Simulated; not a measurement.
Results of r²SCAN (plane waves, PAW) for chalcopyrite LiInTe₂.

Numerical settings: plane-wave cutoff 560 eV, 8×8×8 k mesh, Fermi–Dirac smearing 0.01 eV, scalar-relativistic PAW data made under PBE.

Shape and atoms are relaxed at each volume.

Pressure at four volumes; x = ln(V/33.384 Å³). One pressure is withheld.

```
V (Å³/atom)        x  P (GPa)
-----------  -------  -------
32.048       -0.0408        ?
32.716       -0.0202    0.549
33.384        0.0000    0.000
34.719        0.0392   -0.931
```

Question: Pass a parabola P(x) through the three rows shown, estimate the bulk modulus and its pressure derivative near zero pressure, and predict the withheld pressure.

Answer: Slopes between the rows: (0.000 − (0.549))/(0.0000 − (-0.0202)) = -27.18 and (-0.931 − (0.000))/(0.0392 − (0.0000)) = -23.75 GPa. Their difference over the span 0.0594 is c = 3.43/0.0594 = 57.7 GPa, so P(x) = 0.549 + (-27.18)(x − (-0.0202)) + 57.7 (x − (-0.0202))(x − (0.0000)). At the middle row B = −dP/dx = −[-27.18 + 57.7 × 0.0202] = 26.0 GPa, and B′ = dB/dP = 2c/B = 4.4. At x = -0.0408 the parabola gives 1.157 GPa; the run gives 1.163 GPa. The Birch–Murnaghan fit to the energies at all volumes has B0 = 25.9 GPa and B′ = 4.6.

Spin–orbit coupling is not included.
